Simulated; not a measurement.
Input:

```xyz
6
Lattice="3.3577 0.0000 0.0000 -1.6789 2.9079 0.0000 0.0000 0.0000 6.3232" Properties=species:S:1:pos:R:3 pbc="T T T"
Mg     0.0000     1.9386     1.5808
Mg     1.6789     0.9693     4.7424
F      0.0000     0.0000     3.1616
F      0.0000     0.0000     0.0000
F      1.6789     0.9693     1.5808
F      0.0000     1.9386     4.7424
```

No spin polarisation.

Computed with Kohn–Sham DFT with the PBEsol functional, run with PAW and 420 eV plane waves, no spin-orbit coupling. k-mesh 11×11×5 (Γ-centred); smearing 0.05 eV (Fermi–Dirac).

Question: Predict the smallest direct gap and gap character.

Answer: The smallest direct gap comes out as 5.30 eV. The gap character is indirect, M → Γ.

Stability against distortions was not tested. The cell was made from BaF2 by this change: Ba → Mg; the result is a hypothetical phase, not in the database extracts checked. MgF2 changed shape or symmetry markedly on relaxing and may have left the parent's structure type.
